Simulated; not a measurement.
```
Li2Se
1.0
    0.03389     2.97241     2.97241
    2.97241     0.03389     2.97241
    3.00630     3.00630     0.00000
Li Se
2 1
Direct
  0.24806   0.24806   0.25194
  0.75194   0.75194   0.74806
  0.00000   0.00000   0.00000
```

No spin polarisation.

Method: PBEsol (PAW, scalar-relativistic without spin-orbit coupling). Settings: 10×10×10 k-points, 0.05 eV Fermi–Dirac smearing.

Problem. Predict the gap character.

Solution. Indirect, Γ → X.

Problem. What is the computed band gap?

Solution. 2.76 eV.

The cells carry an imposed strain or load. No phonon test of stability was made. The cell was made from Li2Se in the anti-fluorite structure (space group Fm-3m, No. 225) by this change: tensor shear ε_xy = +1.14 %.
